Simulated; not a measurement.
We look at the formation energy of HC16 (Cm) from the elements. Reaction: 16 C (graphite) + 1/2 H2 (gas) → HC16 (Cm). The sign is products less reactants. The value is per atom of the solid.

HC16 (Cm), 17 atoms in the cell; this is a structure built by hand that this text hasn't matched to a measured one, k-point mesh 8×8×5 on the run's own vectors.
```yaml
crystal:
  lattice:
    - [-4.28312, 2.47252, -0.00356]
    - [-4.28312, -2.47252, -0.00356]
    - [-1.42135, 0.00000, 6.90232]
  atoms:
    - { symbol: C, position: [0.99016, 0.99016, 0.01154] }
    - { symbol: C, position: [0.15343, 0.15343, 0.05201] }
    - { symbol: C, position: [0.91596, 0.91596, 0.53359] }
    - { symbol: C, position: [0.08293, 0.08293, 0.53315] }
    - { symbol: C, position: [0.99018, 0.50004, 0.01128] }
    - { symbol: C, position: [0.15818, 0.66118, 0.01113] }
    - { symbol: C, position: [0.91592, 0.41667, 0.53378] }
    - { symbol: C, position: [0.08277, 0.58293, 0.53369] }
    - { symbol: C, position: [0.50004, 0.99018, 0.01128] }
    - { symbol: C, position: [0.66118, 0.15818, 0.01113] }
    - { symbol: C, position: [0.41667, 0.91592, 0.53378] }
    - { symbol: C, position: [0.58293, 0.08277, 0.53369] }
    - { symbol: C, position: [0.49249, 0.49249, 0.01716] }
    - { symbol: C, position: [0.66116, 0.66116, 0.01105] }
    - { symbol: C, position: [0.41643, 0.41643, 0.53243] }
    - { symbol: C, position: [0.58293, 0.58293, 0.53361] }
    - { symbol: H, position: [0.12659, 0.12659, 0.21611] }
```

C (graphite, P6₃/mmc), 4 atoms in the cell, k-point mesh 18×18×6 on the run's own vectors. Conventional cell: a = b = 2.4649 Å, c = 6.7280 Å, α = β = 90.00°, γ = 120.00°.

An isolated H2 molecule (singlet) in a box of 11 × 11 × 13 Å.

Computed with an electronic-structure code (plane waves, PAW), the program's default PAW set, cutoff 420 eV, 500 eV for r2SCAN. The structures are at rest with PBE+D3(BJ); other levels are single points on them. Neutral cells; Fermi-Dirac smearing of at most 0.05 eV in the solids, energies taken to zero width. The lattices are those relaxed with PBE+D3(BJ), so at other levels the solids can be strained, which adds to the spread. Larger cells are relaxed on a coarser mesh till forces fall under 0.03 eV/Å, which some starts already meet. A dispersion term (D3(BJ), or D4 for r2SCAN) was computed beside these levels and is taken off wherever the name lacks it. Nuclei at rest; no vibrational terms. No starting moments were set; HC16 has an odd number of electrons per cell, so a magnetic state may lie lower. No structure search was made; lower ones may exist.

Give the value at the level r2SCAN.

0.10 eV/atom, for 16 C (graphite) + 1/2 H2 (gas) → HC16 (Cm).

List the value at the remaining levels and say how far they part.


| Method | value (eV/atom) | less r2SCAN |
|---|---|---|
| PBE | 0.09 | -0.01 |
| PBE+D3(BJ) | 0.09 | -0.01 |

The levels shown span only 0.01 eV/atom, too little to tell them apart.

The program is a code for electronic structure.
